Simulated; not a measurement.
# PBE against PBEsol: SiC, C → Pb

The reference is SiC in the zinc blende structure (space group F-43m, No. 216; a = 4.3798 Å).

(Cell as relaxed with PBE.)

Levels (PAW): PBE (420 eV, spin-orbit coupling left out); PBEsol (420 eV, no spin-orbit coupling).

Each level relaxes its own structure.

```json
[
 {"base": "volume per atom", "PBE": "10.50 Å³", "PBEsol": "10.34 Å³"},
 {"base": "lattice parameter a", "PBE": "8.277 bohr", "PBEsol": "8.233 bohr"},
 {"base": "band gap", "PBE": "1.37 eV", "PBEsol": "1.24 eV"}
]
```

The change: full substitution C → Pb; the structure is relaxed again.

```
quantity                     PBE  PBEsol
-------------------  -----------  ------
band gap                    zero     ___
lattice parameter a  11.875 bohr     ___
```

Task: Given the PBE results, estimate those of PBEsol.

Result: 
- band gap, PBEsol: zero
- lattice parameter a, PBEsol: 11.691 bohr

PBE's lattice parameter a lies 0.184 bohr above PBEsol's (1.6 %); the two agree on the band gap. Neither level is exact; PBEsol is the comparison here, not a measurement.

With Pb present, leaving out spin-orbit coupling can change the band edges. No phonon test of stability was made. As relaxed here, PbSi is a hypothetical phase, not in the database extracts checked. The final runs are not spin-polarised.
